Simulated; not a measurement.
A geometry from early in the relaxation of O on the 1x1 (111) surface of fcc Pt, one in a 3x3 cell, started at the site 'hollow Pt-Pt-Pt over Pt at depth 4.6 Å'.

```
CELL_PARAMETERS angstrom
      8.42164     0.00000     0.00000
     -4.21082     7.29336     0.00000
      0.00000     0.00000    26.00000
ATOMIC_POSITIONS crystal
  Pt 0.11111 0.22222 0.36788
  Pt 0.11111 0.55555 0.36788
  Pt 0.11111 0.88889 0.36788
  Pt 0.44444 0.22222 0.36788
  Pt 0.44444 0.55555 0.36788
  Pt 0.44444 0.88889 0.36788
  Pt 0.77778 0.22222 0.36788
  Pt 0.77778 0.55555 0.36788
  Pt 0.77778 0.88889 0.36788
  Pt 0.22222 0.11111 0.45642
  Pt 0.22222 0.44444 0.45642
  Pt 0.22222 0.77778 0.45642
  Pt 0.55556 0.11111 0.45642
  Pt 0.55555 0.44444 0.45642
  Pt 0.55556 0.77778 0.45642
  Pt 0.88889 0.11111 0.45642
  Pt 0.88889 0.44444 0.45642
  Pt 0.88889 0.77778 0.45642
  Pt 0.00000 0.00000 0.54358
  Pt 0.00000 0.33333 0.54358
  Pt 0.00000 0.66667 0.54358
  Pt 0.33333 0.00000 0.54358
  Pt 0.33333 0.33333 0.54358
  Pt 0.33333 0.66667 0.54358
  Pt 0.66667 0.00000 0.54358
  Pt 0.66667 0.33333 0.54358
  Pt 0.66667 0.66667 0.54358
  Pt 0.11111 0.22222 0.63212
  Pt 0.11111 0.55555 0.63212
  Pt 0.11111 0.88889 0.63212
  Pt 0.44444 0.22222 0.63212
  Pt 0.44444 0.55555 0.63212
  Pt 0.44444 0.88889 0.63212
  Pt 0.77778 0.22222 0.63212
  Pt 0.77778 0.55555 0.63212
  Pt 0.77778 0.88889 0.63212
  O  0.22222 0.11111 0.68212
```

Set-up: 37 atoms, 6.9 Å thick at the start under the adsorbate (thin: gaps and levels are the slab's own); mesh 4x4x1; 0.1 eV smearing; dipole correction on; one frame; start symmetry kept, larger cells not searched; no spin, no spin-orbit, no U, no dispersion correction.

Question: Which of the free atoms feel forces over three tenths of the largest in PBE run with an electronic-structure code, and what are they? Held atoms (counted from 1): 1, 2, 3, 4, 5, 6, 7, 8, 9, 10, 11, 12, 13, 14, 15, 16, 17, 18.

Answer: 

```tsv
atom	Fx (eV/Å)	Fy	Fz
Pt28	-0.81	0.47	0.40
Pt30	0.00	-0.93	0.40
Pt31	0.81	0.47	0.40
O37	0.00	0.00	-0.64
Pt20	0.30	-0.17	0.39
Pt21	0.00	0.34	0.39
Pt26	-0.30	-0.17	0.39
Pt32	0.00	0.38	-0.08
Pt33	0.33	-0.19	-0.08
Pt36	-0.33	-0.19	-0.08
Pt19	-0.10	-0.06	-0.28
Pt22	0.10	-0.06	-0.28
Pt23	0.00	0.12	-0.28
```
